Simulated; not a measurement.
Starting structure for Ti on the 1x1 (110) surface of rutile TiO2 (cut with top plane O), one in a 2x1 cell, started at the site 'over O at depth 1.2 Å'.

Host crystal: rutile TiO2, with a band gap (PBE, scalar-relativistic without spin-orbit coupling).

```
CELL_PARAMETERS angstrom
      5.92763     0.00000     0.00000
      0.00000     6.56689     0.00000
      0.00000     0.00000    31.50000
ATOMIC_POSITIONS crystal
  O  0.00000 0.00000 0.29869
  O  0.50000 0.00000 0.29869
  O  0.25000 0.68846 0.33664
  O  0.75000 0.68846 0.33664
  O  0.25000 0.31154 0.33664
  O  0.75000 0.31154 0.33664
  Ti 0.00000 0.50000 0.34831
  Ti 0.50000 0.50000 0.34831
  Ti 0.25000 0.00000 0.33246
  Ti 0.75000 0.00000 0.33246
  O  0.00000 0.00000 0.38055
  O  0.50000 0.00000 0.38055
  O  0.00000 0.50000 0.40535
  O  0.50000 0.50000 0.40535
  O  0.25000 0.19592 0.44574
  O  0.75000 0.19592 0.44574
  O  0.25000 0.80408 0.44574
  O  0.75000 0.80408 0.44574
  Ti 0.00000 0.00000 0.43812
  Ti 0.50000 0.00000 0.43812
  Ti 0.25000 0.50000 0.45163
  Ti 0.75000 0.50000 0.45163
  O  0.00000 0.50000 0.48751
  O  0.50000 0.50000 0.48751
  O  0.00000 0.00000 0.51249
  O  0.50000 0.00000 0.51249
  O  0.25000 0.69592 0.55426
  O  0.75000 0.69592 0.55426
  O  0.25000 0.30408 0.55426
  O  0.75000 0.30408 0.55426
  Ti 0.00000 0.50000 0.56188
  Ti 0.50000 0.50000 0.56188
  Ti 0.25000 0.00000 0.54837
  Ti 0.75000 0.00000 0.54837
  O  0.00000 0.00000 0.59465
  O  0.50000 0.00000 0.59465
  O  0.00000 0.50000 0.61945
  O  0.50000 0.50000 0.61945
  O  0.25000 0.18846 0.66336
  O  0.75000 0.18846 0.66336
  O  0.25000 0.81154 0.66336
  O  0.75000 0.81154 0.66336
  Ti 0.00000 0.00000 0.65169
  Ti 0.50000 0.00000 0.65169
  Ti 0.25000 0.50000 0.66754
  Ti 0.75000 0.50000 0.66754
  O  0.00000 0.50000 0.70131
  O  0.50000 0.50000 0.70131
  Ti 0.25000 0.18846 0.74957
```

The numbers are results of PBE (plane waves to 420 eV, PAW), not measurements.

Model: 49-atom slab, 12.7 Å thick at the start under the adsorbate, 4x3x1 mesh, Fermi-Dirac 0.01 eV, dipole correction, 24 atoms held, the rest relaxed; held to the start's symmetry, so lower structures may exist; spin-polarised, no spin-orbit, no U, no dispersion correction. Held atoms (counted from 1): 1, 2, 3, 4, 5, 6, 7, 8, 9, 10, 11, 12, 13, 14, 15, 16, 17, 18, 19, 20, 21, 22, 23, 24.

Problem. Which atoms move most when this structure relaxes, how far, and what energy is gained?

Solution. the energy falls by 3.64 eV. The run ends with a moment of 1.9 μB a cell, a value that depends on the mesh. At the end the added Ti is bonded to 3 O (1.82 to 1.86 Å), with one Ti of the host at 2.41 Å. In PBE it is, or lies within 0.03 eV of, the lowest of the starts that converged. Moves over a fifth of the largest (Å, atoms counted from 1):

```tsv
atom	Δx	Δy	Δz
Ti49	0.00	1.07	-0.91
Ti45	0.00	0.18	-0.44
O39	0.00	-0.11	0.37
```

Path of the relaxation:

| step | E − E_final (eV) | largest force component (eV/Å) |
|---|---|---|
| 1 | 3.640 | 1.226 |
| 3 | 2.703 | 1.581 |
| 4 | 2.158 | 1.281 |
| 6 | 0.978 | 1.541 |
| 7 | 0.438 | 1.149 |
| 9 | 0.146 | 1.171 |
| 11 | 0.021 | 0.610 |
| 14 | 0.000 | 0.018 |
